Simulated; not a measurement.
Antifluorite Be₂C was calculated with r²SCAN-D4 (plane waves, PAW).

The input as run:

Input:
```yaml
crystal:
  lattice:
    - [0.0, 2.1554080152, 2.1554080152]
    - [2.1554080152, 0.0, 2.1554080152]
    - [2.1554080152, 2.1554080152, 0.0]
  atoms:
    - { symbol: Be, position: [0.25, 0.25, 0.25] }
    - { symbol: Be, position: [0.75, 0.75, 0.75] }
    - { symbol: C, position: [0.0, 0.0, 0.0] }
basis:
  ecutwfc: 560
  ecutrho_ratio: 4
  xc_grid: 3
kpoints:
  mp_grid: { grid: [14, 14, 14] }
  band_path:
    path:
      - [0.0, 0.0, 0.0]
      - [0.033333, 0.0, 0.033333]
      - [0.066667, 0.0, 0.066667]
      - [0.1, 0.0, 0.1]
      - [0.133333, 0.0, 0.133333]
      - [0.166667, 0.0, 0.166667]
      - [0.2, 0.0, 0.2]
      - [0.233333, 0.0, 0.233333]
      - [0.266667, 0.0, 0.266667]
      - [0.3, 0.0, 0.3]
      - [0.333333, 0.0, 0.333333]
      - [0.366667, 0.0, 0.366667]
      - [0.4, 0.0, 0.4]
      - [0.433333, 0.0, 0.433333]
      - [0.466667, 0.0, 0.466667]
      - [0.5, 0.0, 0.5]
      - [0.53125, 0.0625, 0.53125]
      - [0.5625, 0.125, 0.5625]
      - [0.59375, 0.1875, 0.59375]
      - [0.625, 0.25, 0.625]
      - [0.375, 0.375, 0.75]
      - [0.351562, 0.351562, 0.703125]
      - [0.328125, 0.328125, 0.65625]
      - [0.304688, 0.304688, 0.609375]
      - [0.28125, 0.28125, 0.5625]
      - [0.257812, 0.257812, 0.515625]
      - [0.234375, 0.234375, 0.46875]
      - [0.210938, 0.210938, 0.421875]
      - [0.1875, 0.1875, 0.375]
      - [0.164062, 0.164062, 0.328125]
      - [0.140625, 0.140625, 0.28125]
      - [0.117188, 0.117188, 0.234375]
      - [0.09375, 0.09375, 0.1875]
      - [0.070312, 0.070312, 0.140625]
      - [0.046875, 0.046875, 0.09375]
      - [0.023438, 0.023438, 0.046875]
      - [0.038462, 0.038462, 0.038462]
      - [0.076923, 0.076923, 0.076923]
      - [0.115385, 0.115385, 0.115385]
      - [0.153846, 0.153846, 0.153846]
      - [0.192308, 0.192308, 0.192308]
      - [0.230769, 0.230769, 0.230769]
      - [0.269231, 0.269231, 0.269231]
      - [0.307692, 0.307692, 0.307692]
      - [0.346154, 0.346154, 0.346154]
      - [0.384615, 0.384615, 0.384615]
      - [0.423077, 0.423077, 0.423077]
      - [0.461538, 0.461538, 0.461538]
      - [0.5, 0.5, 0.5]
      - [0.5, 0.475, 0.525]
      - [0.5, 0.45, 0.55]
      - [0.5, 0.425, 0.575]
      - [0.5, 0.4, 0.6]
      - [0.5, 0.375, 0.625]
      - [0.5, 0.35, 0.65]
      - [0.5, 0.325, 0.675]
      - [0.5, 0.3, 0.7]
      - [0.5, 0.275, 0.725]
      - [0.5, 0.25, 0.75]
      - [0.5, 0.214286, 0.714286]
      - [0.5, 0.178571, 0.678571]
      - [0.5, 0.142857, 0.642857]
      - [0.5, 0.107143, 0.607143]
      - [0.5, 0.071429, 0.571429]
      - [0.5, 0.035714, 0.535714]
    npoints: 1
hamiltonian:
  xc: r2scan
  dispersion: d4
  pseudopotentials: { kind: paw }
scf:
  occupations: { method: fermi_dirac, width: 0.01 }
  convergence: { dr2_threshold: 0.0000000003 }
output:
  forces: true
  stress: true
  eigenvalues: true
  write_bands: true
```

The run printed, among other lines:

```
Crystal: 3 atoms, lattice volume = 20.027 Å³
Basis set: ecut = 560 eV, 609 PW (Γ), exchange–correlation on 72×72×72 points (27 copies of the dense FFT grid, shifted against one another)
Bands: 8, of which v1, the nominal top of the filled ones, is band 4 counted from 1 (3 counted from 0)
Symmetry: 48 space group operations
Space group: Fm-3m (ITA 225), of the structure as read, at distance tolerance 2.7e-5 Å
k-points: 104 of 2744
Functional: x = r2scan, c = r2scan; τ floored in thin density (d = 2e-4 eV/Å³)
SCF iter   1: F=—  HF=-439.279548 eV  |F-HF|=—  |Δ(HF+E_count)|=         —  Δρ=7.52e-3  dr2=1.13e-2  dr2_τ=2.55e-1
SCF iter   2: F=—  HF=-439.403699 eV  |F-HF|=—  |Δ(HF+E_count)|=   1.24e-1  Δρ=4.67e-3  dr2=2.21e-3  dr2_τ=1.50e-4
  ...
SCF iter   6: F=—  HF=-439.404739 eV  |F-HF|=—  |Δ(HF+E_count)|=   1.86e-8  Δρ=9.15e-6  dr2=1.74e-8  dr2_τ=3.49e-10
SCF iter   7: F=-439.404739 eV  HF=-439.404739 eV  |F-HF|=1.07e-11  |Δ(HF+E_count)|=   1.26e-9  Δρ=4.39e-7  dr2=1.64e-11  dr2_τ=1.94e-12
SCF 1 converged in 7 iterations: F = -439.404739 eV  dr2 = 1.64e-11
SCF converged after 7 iterations
Free energy (F): -439.404739 eV
Internal energy: -439.404739 eV  (E = F + TS)
E sigma→0 (E₀):  -439.404739 eV
Fermi energy:    10.480088 eV
--- Forces (eV/Å), atoms counted from 1 ---
  atom   1  Be    -0.00000000     0.00000000    -0.00000000
  atom   2  Be     0.00000000    -0.00000000     0.00000000
  atom   3  C     -0.00000000     0.00000000     0.00000000
--- Stress (GPa, compression-positive) ---
       -0.000358      -0.000000       0.000000
       -0.000000      -0.000358      -0.000000
       -0.000000      -0.000000      -0.000358
  P = ⅓ Tr σ = -0.0004 GPa (-0.004 kbar)
```

The PAW data were made under PBE.

Computing time: very roughly 6 core-seconds.

The program is a quantum-chemistry and plane-wave code.
